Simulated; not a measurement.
For SiSn (model structure, started from the layered beta GaS type, P6₃/mmc, No. 194, 8 atoms in the cell; on relaxing, the gap between the layers closed and Si–Si bonds formed across it), PBEsol (PAW) gives:

- equilibrium lattice constant a: 3.578 Å
- c axis length: 16.713 Å
- formation enthalpy (from β-Sn and diamond-type Si, static lattice): 0.245 eV/atom

Task: What does PBE-D3(BJ) (PAW) give for the same quantities?

Result: 
- lattice constant a: 3.572 Å (decreases by 0.2 %)
- lattice parameter c: 16.798 Å (increases by 0.5 %)
- formation enthalpy: 0.252 eV/atom (grows by 0.007 eV/atom)

Changes are worked out from the printed values.

Unless a cell is named, each level is at its own relaxed cell (PBEsol 23.16, PBE-D3(BJ) 23.20 Å³/atom).

Levels without +SOC leave out spin–orbit coupling, which shifts energies and cells of such heavy elements.

Caveats: a distance lies near a switch of the dispersion term, which can move the cell (PBE-D3(BJ)). The program's density-functional and Hartree–Fock values are scalar-relativistic unless marked +SOC, with PAW data made under PBE.

A model structure was made by putting elements into a prototype or built by hand; it is no filed structure, need not be a known phase, and can be a saddle point held by its symmetry.
